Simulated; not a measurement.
Consider a (110) superlattice of 7 layers of ScN and 7 of ZrN (both in the rock salt type), in-plane lattice that of ZrN; the cell holds Sc7N14Zr7; the substrate's cell, relaxed on its own mesh, departs from cubic by 0.1 %.

The numbers are results of PBE (plane waves to 420 eV, PAW), not measurements. Spin–orbit coupling is left out. Its k-point mesh 11×8×2, Fermi–Dirac width 0.05 eV.

Problem. Predict its period.

Solution. 
| Property | Value |
|---|---|
| period | 22.44 Å |
| in-plane lattice vector | 3.250 Å |
